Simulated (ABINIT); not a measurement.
Worked example: self-consistent single point of BaZrO3 (Pm-3m, 5 atoms in the cell) in ABINIT

Computed with PBEsol, norm-conserving pseudopotentials (PseudoDojo nc-sr-04 PBEsol standard) (plane waves; ABINIT 10.0.3).

The input file:

```
# BaZrO3, PseudoDojo nc-sr-04 PBEsol standard
pp_dirpath "./"
pseudos "Ba.upf, Zr.upf, O.upf"
acell 7.9602634301 7.9602634301 7.9602634301
rprim
         1.0000000000    0.0000000000    0.0000000000
         0.0000000000    1.0000000000    0.0000000000
         0.0000000000    0.0000000000    1.0000000000
natom 5
ntypat 3
znucl 56 40 8
typat 1 2 3 3 3
xcart
         0.0000000000    0.0000000000    0.0000000000
         3.9801317151    3.9801317151    3.9801317151
         3.9801317151    0.0000000000    3.9801317151
         0.0000000000    3.9801317151    3.9801317151
         3.9801317151    3.9801317151    0.0000000000
ecut 1143 eV
occopt 3
tsmear 0.05 eV
nband 27
kptopt 1
ngkpt 8 8 8
nshiftk 1
shiftk 0 0 0
nstep 100
tolvrs 1.0e-11
prtwf 0
prtden 0
```

The program printed (abridged):

```
 Symmetries : space group Pm -3 m (#221); Bravais cP (primitive cubic)

 -outvars: echo values of preprocessed input variables --------
            acell      7.9602634301E+00  7.9602634301E+00  7.9602634301E+00 Bohr
             ecut      4.20044789E+01 Hartree
              ixc     -116133
         kptrlatt        8    0    0      0    8    0      0    0    8
          kptrlen      6.36821074E+01
            natom           5
            nband          27
            ngfft          48      48      48
             nkpt          35
            nstep         100
             nsym          48
           ntypat           3
           occopt           3
          spgroup         221
           tolvrs      1.00000000E-11
           tsmear      1.83746627E-03 Hartree
            typat      1  2  3  3  3
             xred      0.0000000000E+00  0.0000000000E+00  0.0000000000E+00
                       5.0000000000E-01  5.0000000000E-01  5.0000000000E-01
                       5.0000000000E-01  0.0000000000E+00  5.0000000000E-01
                       0.0000000000E+00  5.0000000000E-01  5.0000000000E-01
                       5.0000000000E-01  5.0000000000E-01  0.0000000000E+00
            znucl       56.00000   40.00000    8.00000

== DATASET  1 ==================================================================

 Real(R)+Recip(G) space primitive vectors, cartesian coordinates (Bohr,Bohr^-1):
 R(1)=  7.9602634  0.0000000  0.0000000  G(1)=  0.1256240  0.0000000  0.0000000
 R(2)=  0.0000000  7.9602634  0.0000000  G(2)=  0.0000000  0.1256240  0.0000000
 R(3)=  0.0000000  0.0000000  7.9602634  G(3)=  0.0000000  0.0000000  0.1256240
 Unit cell volume ucvol=  5.0440841E+02 bohr^3
 Angles (23,13,12)=  9.00000000E+01  9.00000000E+01  9.00000000E+01 degrees

 getcut: wavevector=  0.0000  0.0000  0.0000  ngfft=  48  48  48
         ecut(hartree)=     42.004   => boxcut(ratio)=   2.06681

12 -116133 3 -1 1938                          pspcod,pspxc,lmax,lloc,mmax
     nproj     2     2     2     2

12 -116133 2 -1 1604                          pspcod,pspxc,lmax,lloc,mmax
     nproj     2     2     2     0

12 -116133 2 -1 936                           pspcod,pspxc,lmax,lloc,mmax
     nproj     2     2     1     0

   2.40548422E+03                                ecore*ucvol(ha*bohr**3)

_setup2: Arith. and geom. avg. npw (full set) are    6558.291    6558.273

--- !BeginCycle
solver: {iscf: 7, nstep: 100, nline: 4, wfoptalg: 0, }
tolerances: {tolvrs: 1.00E-11, }
...

     iter   Etot(hartree)      deltaE(h)  residm     vres2
 ETOT  1  -127.94951547971    -1.279E+02 2.024E-01 1.584E+03
 ETOT  2  -127.26132926288     6.882E-01 3.007E-02 3.721E+03
 ETOT  3  -128.40819492247    -1.147E+00 1.556E-02 8.092E+01
 ETOT  4  -128.42894723303    -2.075E-02 8.481E-03 5.593E+00
 ETOT  5  -128.42912979395    -1.826E-04 2.151E-03 3.198E+00
 ETOT  6  -128.42992340775    -7.936E-04 1.859E-03 7.832E-02
   [... 4 lines left out ...]
 ETOT 11  -128.42994306497    -3.285E-10 5.754E-04 4.093E-09
 ETOT 12  -128.42994306497    -3.695E-13 3.979E-04 1.744E-08
 ETOT 13  -128.42994306497    -1.648E-12 4.706E-04 7.058E-11
 ETOT 14  -128.42994306498    -4.206E-12 3.590E-04 1.002E-11
 ETOT 15  -128.42994306498     1.648E-12 3.655E-04 1.171E-12

 At SCF step   15       vres2   =  1.17E-12 < tolvrs=  1.00E-11 =>converged.

 Cartesian components of stress tensor (hartree/bohr^3)
  sigma(1 1)=  1.27755374E-04  sigma(3 2)=  0.00000000E+00
  sigma(2 2)=  1.27755374E-04  sigma(3 1)=  0.00000000E+00
  sigma(3 3)=  1.27755374E-04  sigma(2 1)=  0.00000000E+00

 ----iterations are completed or convergence reached----

 reduced coordinates (array xred) for    5 atoms
       0.000000000000      0.000000000000      0.000000000000
       0.500000000000      0.500000000000      0.500000000000
       0.500000000000      0.000000000000      0.500000000000
       0.000000000000      0.500000000000      0.500000000000
       0.500000000000      0.500000000000      0.000000000000
 cartesian forces (eV/Angstrom) at end:
    1     -0.00000000000000    -0.00000000000000    -0.00000000000000
    2     -0.00000000000000    -0.00000000000000    -0.00000000000000
    3     -0.00000000000000    -0.00000000000000    -0.00000000000000
    4     -0.00000000000000    -0.00000000000000    -0.00000000000000
    5     -0.00000000000000    -0.00000000000000    -0.00000000000000
 frms,max,avg= 0.0000000E+00 0.0000000E+00   0.000E+00  0.000E+00  0.000E+00 e/A
 length scales=  7.960263430100  7.960263430100  7.960263430100 bohr
              =  4.212389981581  4.212389981581  4.212389981581 angstroms
 Fermi (or HOMO) energy (hartree) =   0.28471   Average Vxc (hartree)=  -0.41069
 Eigenvalues (hartree) for nkpt=  35  k points:
 kpt#   1, nband= 27, wtk=  0.00195, kpt=  0.0000  0.0000  0.0000 (reduced coord)
  -1.49380   -0.69360   -0.69226   -0.69226   -0.69226   -0.36331   -0.35226   -0.35226
  -0.14694   -0.14694   -0.14694    0.17759    0.17759    0.17759    0.19524    0.19524
   0.19524    0.22377    0.22377    0.22377    0.34646    0.34646    0.34646    0.40173
   0.40173    0.44017    0.50122
      occupation numbers for kpt#   1
   2.00000    2.00000    2.00000    2.00000    2.00000    2.00000    2.00000    2.00000
   2.00000    2.00000    2.00000    2.00000    2.00000    2.00000    2.00000    2.00000
   2.00000    2.00000    2.00000    2.00000    0.00000    0.00000    0.00000    0.00000
   0.00000    0.00000    0.00000
 prteigrs : prtvol=0 or 1, do not print more k-points.

--- !EnergyTerms
comment             : Components of total free energy in Hartree
kinetic             :  5.39146570670330E+01
hartree             :  2.47885860940538E+01
xc                  : -2.89722493266694E+01
Ewald energy        : -9.84997869265092E+01
psp_core            :  4.76892169480913E+00
local_psp           : -8.59512699921937E+01
non_local_psp       :  1.52119832449925E+00
internal            : -1.28429943064977E+02
'-kT*entropy'       :  2.76105226659700E-15
total_energy        : -1.28429943064977E+02
total_energy_eV     : -3.49475647985904E+03
band_energy         : -8.49487795249623E+00
...

-Cartesian components of stress tensor (GPa)         [Pressure= -3.7587E+00 GPa]
- sigma(1 1)=  3.75869223E+00  sigma(3 2)=  0.00000000E+00
- sigma(2 2)=  3.75869223E+00  sigma(3 1)=  0.00000000E+00
- sigma(3 3)=  3.75869223E+00  sigma(2 1)=  0.00000000E+00

 Calculation completed.
```

The run converged in 15 iterations.

The starting cell comes from a database of computed structures (which also holds hypothetical and non-ambient phases and stackings), without a prior relaxation at this level. With a pressure of about -4 GPa the cell is away from its equilibrium volume at this level.

Cost on one core of a shared machine: roughly 6 min.
